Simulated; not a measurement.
Consider a 16-atom cell of AgIn(Se,S)2 started in the chalcopyrite structure, site fractions Se 0.500, S 0.500, short-range order -0.33 among the nearest mixed sites of the first mixed sublattice (0 is random, a negative value favours unlike neighbours), space group P2 at the end. Its start:

```yaml
crystal:
  lattice:
    - [6.06086, 0.00000, -0.00003]
    - [0.00000, 6.06090, 0.00000]
    - [-0.00006, 0.00000, 11.78287]
  atoms:
    - { symbol: Ag, position: [0.01585, 0.99981, 0.00001] }
    - { symbol: Ag, position: [0.50059, 0.48384, 0.49994] }
    - { symbol: Ag, position: [0.99941, 0.48384, 0.25006] }
    - { symbol: Ag, position: [0.48415, 0.99981, 0.74999] }
    - { symbol: In, position: [0.99943, 0.01559, 0.50002] }
    - { symbol: In, position: [0.48441, 0.50025, 0.99999] }
    - { symbol: In, position: [0.50057, 0.01559, 0.24998] }
    - { symbol: In, position: [0.01559, 0.50025, 0.75001] }
    - { symbol: S, position: [0.24442, 0.25004, 0.62500] }
    - { symbol: Se, position: [0.74461, 0.75040, 0.12497] }
    - { symbol: Se, position: [0.75000, 0.25494, 0.87500] }
    - { symbol: Se, position: [0.25000, 0.75607, 0.37500] }
    - { symbol: S, position: [0.25558, 0.25004, 0.12500] }
    - { symbol: Se, position: [0.75539, 0.75040, 0.62503] }
    - { symbol: S, position: [0.75000, 0.24481, 0.37500] }
    - { symbol: S, position: [0.25000, 0.74431, 0.87500] }
```

All values below come from PBE (plane waves to 420 eV, PAW). Scalar-relativistic, without spin–orbit coupling; PBE gaps are too small against experiment. Its k-point mesh 4×4×2, Fermi–Dirac width 0.01 eV.

**Question.** Predict the alloy's volume, bond lengths and gap.

**Answer.** 
| Quantity | Value |
|---|---|
| volume per atom | 26.96 Å³ |
| Ag–S bonds (within 1.22 times the sum of covalent radii) | 2.554 Å on average, from 2.548 to 2.561 (8) |
| Ag–Se bonds (within 1.22 times the sum of covalent radii) | 2.694 Å on average, from 2.684 to 2.705 (8) |
| In–Se bonds (within 1.22 times the sum of covalent radii) | 2.628 Å on average, from 2.624 to 2.631 (8) |
| In–S bonds (within 1.22 times the sum of covalent radii) | 2.525 Å on average, from 2.523 to 2.529 (8) |
| PBE gap over the mesh and listed points off it | 0.12 eV |
